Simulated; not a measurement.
For BeS (model structure, started from the litharge type but relaxed to flat square layers, P4/mmm, No. 123; lattice constants are for the primitive cell of 2 atoms), PBEsol (plane waves, PAW) gives:

| Item | Value |
|---|---|
| equilibrium lattice constant a | 3.057 Å |
| c axis length | 4.735 Å |
| formation enthalpy | -0.248 eV/atom |

### Question
What does PBE-D3(BJ) (PAW) give for the same quantities?

### Answer

- lattice constant a: 3.051 Å (falls by 0.2 %)
- lattice parameter c: 3.972 Å (decreases by 16 %)
- formation enthalpy: -0.164 eV/atom (moves by +0.084 eV/atom)

Changes are worked out from the printed values.

Unless a cell is named, each level is at its own relaxed cell (PBEsol 22.13, PBE-D3(BJ) 18.48 Å³/atom).

The program's density-functional and Hartree–Fock values are scalar-relativistic unless marked +SOC, with PAW data made under PBE.

A model structure was made by putting elements into a prototype or built by hand; it is no filed structure, need not be a known phase, and can be a saddle point held by its symmetry.
